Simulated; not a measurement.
**Amorphous indium oxide (In$_{24}$O$_{35}$)**

Preparation: random packing, a CHGNet melt and quench, and a DFT relaxation. O atoms were pushed apart under 1.9 Å during the dynamics, to hinder bonds among them. The hot cell started wider than the set density and was brought back towards it in steps. It is the lowest in DFT energy of 2 quenches. It is a model cell: composition and starting density were chosen by hand, and all elements were melted together. No dispersion term was used. It was annealed in between by ab initio MD, 121 steps of 2.0 fs from 1320 K.

Method: PBE, scalar-relativistic without spin-orbit coupling (plane waves to 420 eV, PAW). Geometry, pressure, stress and energy are those of the PBE run. Its sampling: a 2×2×2 Γ-centred mesh; Fermi-Dirac width 0.02 eV; no spin polarisation. The usual formal charges leave 2 electrons over, so the level spacing at the Fermi energy parts defect or band states and needn't be the band gap. The spare electrons fill defect levels or the bottom of the conduction band, and the levels at the Fermi energy are partly filled.

- Number of atoms in the cell = 59
- Density (volume relaxed, without dispersion) = 6.73 g/cm³
- Volume per atom = 13.86 Å^3
- Pressure on a 2×2×2 Γ-centred mesh = 0.24 GPa
- Largest force and stress component on that mesh (the relaxation ran on the zone centre alone) = 0.15 eV/Å and 2.3 GPa
- Energy relative to bixbyite In2O3 + tetragonal indium (lowest mix at this level among the phases computed, not always the ambient ones) = 0.160 eV/atom
- Level spacing at the Fermi energy on a 2×2×2 Γ-centred mesh (PBE) = within the smearing (under twice its width)

Neighbours within In-In 3.12 Å, In-O 2.72 Å, O-O 1.58 Å count as bonded. Two cations that share two anions don't count as bonded, nor two that share one unless they lie closer than In-In 3.04 Å.

The mean coordination of In by anions is 5.58 (11 with 5, 12 with 6, 1 with 7) and the mean coordination of O comes out as 3.83 (7 with 3, 27 with 4, 1 with 5). The mean In-O bond is 2.234 Å (spread 0.119 Å, 134 counted). The bond angle at In comes out as mean 104.3°, spread 28.5°.

Its density started from a set value of 6.41 g/cm³. The quench (nominally 88 K/ps over its main leg) was far faster than any real one, so the model tends to hold more defects than a real film. One small periodic cell is one sample of the glass; other quenches scatter about these values. The volume was free in the relaxation, at fixed shape. Stress components on the final sampling reach 2.3 GPa. On a 2×2×2 Γ-centred mesh force components of up to 0.15 eV/Å stay, since the relaxation ran on the zone centre alone.
